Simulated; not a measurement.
## The (21-30) surface of wurtzite ZnS (a metastable polymorph) in its 1x1 cell (cut with top plane S + Zn, bottom plane S + Zn), outermost plane spacing 0.42 Å in the ideal cut

All values below come from PBE (plane waves to 420 eV, PAW).

Set-up: 40 atoms, S20Zn20, 11.7 Å thick at the start; mesh 4x3x1; 0.025 eV smearing; dipole correction on; all atoms relaxed; symmetry of the start imposed; no spin, no spin-orbit, no U.

```
Item                                                                                  Result
-------------------------------------------------------------------  -----------------------
surface energy (mean of both faces)                                                0.38 J/m²
surface energy before relaxation                                                   0.76 J/m²
ionisation potential (bulk valence edge below the top vacuum level)                  6.06 eV
electron affinity (the ionisation potential less the bulk band gap)                  3.98 eV
gap of the slab on its k-mesh                                                        2.39 eV
highest filled level below the top vacuum level                                      6.11 eV
energy released by relaxation                                                        3.06 eV
cost                                                                 roughly 18 core-minutes
```
